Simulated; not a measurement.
InP (F-43m), PBEsol with spin-orbit coupling, rigid bands: Condition of this run: hydrostatic pressure 10 GPa (the target of the relaxation). band gap 1.14 eV, N_c = 7.31e17 cm⁻³ and N_v = 1.97e19 cm⁻³ at 300 K, conductivity masses of 0.0987 mₑ (electrons) and 0.486 mₑ (holes). Take k_BT = 0.02585 eV.

### Question
Find the intrinsic carrier density and the intrinsic Fermi level.

### Answer
n_i = √(N_c N_v) exp(−E_g/2k_BT) = 3.79e18 × exp(−22.05) = 1.0e9 cm⁻³. The level lies (k_BT/2) ln(N_v/N_c) = 43 meV from mid-gap (positive towards the conduction band). Each 0.1 eV added to the gap lowers n_i by a factor of 6.9.

### Question
What thermal injection velocity √(2k_BT/πm) limits a ballistic channel?

### Answer
1.71e7 cm/s for electrons and 7.72e6 cm/s for holes, a ratio of √(m_h/m_e) = 2.22, for dilute carriers.

### Question
A film of it is 5 nm thick. Estimate the confinement energies in an infinite well.

### Answer
ħ²π²/(2m t²) = 0.376 eV·nm²/(m/mₑ × t²) gives 152 meV for electrons and 30.9 meV for holes, so the gap would widen to about 1.32 eV. Finite barriers and nonparabolic bands lower this, and with several valleys or bands the heaviest mass along the normal sets the lowest level, not this average.

Rigid, parabolic bands with the computed gap; masses take one relaxation time for all states.
